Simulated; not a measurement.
System: GeSe (model structure, started from the GeS type, Pnma, No. 62, 8 atoms in the cell). Method: r²SCAN (plane waves, PAW).

Numerical settings: plane-wave cutoff 560 eV, 4×10×8 k mesh (along the axes of the cell as run), Fermi–Dirac smearing 0.01 eV, scalar-relativistic PAW data made under PBE.

Cell (relaxed at this level):

GeSe is modelled in the orthorhombic space group Pnma (No. 62), Pearson symbol oP8. Cell: a = 11.1882 Å, b = 3.7861 Å, c = 4.6772 Å, α = 90.00°, β = 90.00°, γ = 90.00°. Ge on 4c is surrounded by 3 Se at 2.558 Å (trigonal pyramidal). Se on 4c is coordinated by 3 Ge at 2.558 Å (trigonal pyramidal). (Neighbours: up to the widest gap in distance over summed covalent radii, below 1.35, at either atom.)

Question: Estimate the band gap that the calculation returns.

Answer: 
- band gap: 1.12 eV (direct)

Note: the cell has widely spaced layers and the level no dispersion term, so their spacing and the moduli can rest on weak binding.

Spin–orbit coupling is not included.

Computed values are for the static lattice.

The result took around 3 core-minutes (rough).

A model structure was made by putting elements into a prototype or built by hand; here it ended with the formula and space group of a phase in our tables.
